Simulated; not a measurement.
One thermal frame of MoSi2 (C11b type), cell Si36Mo18, with the crystal as the starting point [in the run: it stayed crystalline; mean temperature 2166 K (target 2120 K); density 5.80 g/cm³, volume +8 % from the start crystal's; under uneven stress (diagonal components 0.9 GPa apart)], 2120 K, computed (plane waves, PAW) at several levels on the same positions and k-sampling (2x2x2 mesh shifted by half a step); no spin polarisation or spin-orbit coupling.

The frame comes from MD with PBE. The base level is PBE (cutoff 420 eV), whose static pressure on this k-sampling is -1.5 GPa. On the run's last frame a denser k-mesh moved the forces by 0.022 eV/Å rms, the static pressure by 0.06 GPa and the free energy by 0 meV/atom, which is about how far such values are converged. That check is the base level's. Differences between levels on one k-sampling err less than the absolute values. Cutoffs of the other levels: 500 eV for r2SCAN, the files' default (420 eV for most) otherwise. Volume per atom 14.52 Å³.

```tsv
level	static pressure less the base's (GPa)	rms force change from the base (eV/Å)	cost
PBE	0	0	(base)
r2SCAN	[?]	0.09	(not compared)
```

Complete the blanks.


- r2SCAN, static pressure less the base's (GPa): -3.2

The program is an electronic-structure code.
